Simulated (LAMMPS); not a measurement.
LAMMPS input (classical MD, pair style eam, the elements' _u3.eam files (universal-3 set of Foiles, Baskes and Daw)):

```
units metal
atom_style atomic
atom_modify map array
boundary p p p
read_data cell.data
pair_style eam
pair_coeff 1 1 Cu_u3.eam
pair_coeff 2 2 Ag_u3.eam
pair_coeff 3 3 Au_u3.eam
pair_coeff 4 4 Ni_u3.eam
pair_coeff 5 5 Pd_u3.eam
pair_coeff 6 6 Pt_u3.eam
mass 1 63.5460
mass 2 107.8682
mass 3 196.9666
mass 4 58.6934
mass 5 106.4200
mass 6 195.0840
neighbor 1.5 bin
neigh_modify every 1 delay 0 check yes one 6000 page 200000
timestep 0.002
compute xu all property/atom xu yu zu
thermo_style custom step temp pe etotal enthalpy press vol lx ly lz
thermo_modify norm no flush no
thermo 1000
fix br all box/relax aniso 0 vmax 0.001
min_style cg
minimize 0 0.0001 3000 15000
unfix br
velocity all create 676.5 8415299 dist gaussian mom yes
fix md0 all npt temp 676.5 2164.8 0.1 iso 30000 30000 1.0 drag 2.0
run 1500
unfix md0
fix md0 all npt temp 2164.8 2164.8 0.1 iso 30000 30000 1.0 drag 2.0
run 1000
unfix md0
fix md0 all npt temp 2164.8 2164.8 0.1 iso 30000 30000 1.0
run 3000
unfix md0
fix md0 all nvt temp 2164.8 1560 0.1
run 2000
unfix md0
fix md0 all npt temp 1560 1560 0.1 iso 0 0 1.0 drag 1.0
run 5000
unfix md0
fix md0 all npt temp 1560 1560 0.1 iso 0 0 1.0
run 15000
unfix md0
change_box all x final 0 39.12569 y final 0 39.12456 z final 0 39.11576 remap units box
fix md0 all nvt temp 1560 1560 0.1
run 1500
unfix md0
fix vis all ave/time 2 1 2 c_thermo_press[*] file press.txt
fix md0 all nvt temp 1560 1560 1.0
run 30000
unfix md0
unfix vis
fix md0 all nve
run 4000
unfix md0
```

The data file holds a crystal, Cu (fcc) with 25 % of Cu sites Au, 4000 atoms. The run first melts it at 2164.8 K under pressure, then cools it to 1560 K within a few picoseconds and holds it there at 0 GPa, where the values are taken.

### Question
Give the state found, the enthalpy per atom, the first peak of g(r), Au-Cu, the coordination number of Au by Cu as this potential yields it.

### Answer
state found: liquid; enthalpy per atom: -3.1319 ± 0.0006 eV; first peak of g(r), Au-Cu: 2.61 Å, height 2.6; coordination number of Au by Cu: 10.6 (counted to 3.66 Å).

Caution: a run this short can hold a crystal over, or a liquid under, the potential's melting point.
